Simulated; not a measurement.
The reference is LaOF (space group P4/nmm, No. 129; a = 4.0401 Å, c = 5.7779 Å; a cell from a computed database, its experimental status unchecked).

Levels (PAW): PBEsol (420 eV, no spin-orbit coupling); r2SCAN (500 eV, no spin-orbit coupling).

The geometry is relaxed with PBEsol.

| Item | Result |
|---|---|
| PBEsol pressure | 0.0 kbar |
| PBEsol width of the top valence band | 0.61 eV |
| PBEsol lowest conduction level above the VBM at special points | A 4.62 eV; M 4.78 eV; X 4.91 eV; Γ 4.92 eV |

Task: Predict the pressure, width of the top valence band and lowest conduction level above the VBM at special points from r2SCAN.

Result: The pressure goes from zero to 33.5 kbar; the width of the top valence band drops by 0.03 eV, from 0.61 eV to 0.58 eV; the lowest conduction level above the VBM at special points goes from A 4.62 eV; M 4.78 eV; X 4.91 eV; Γ 4.92 eV to A 5.12 eV; M 5.24 eV; X 5.46 eV; Γ 5.53 eV.

Single points use the geometry relaxed with PBEsol. Their cutoffs differ, which shifts pressures a little. The levels and masses belong to the bands next to the band gap. Whether these cells are dynamically stable was not tested.
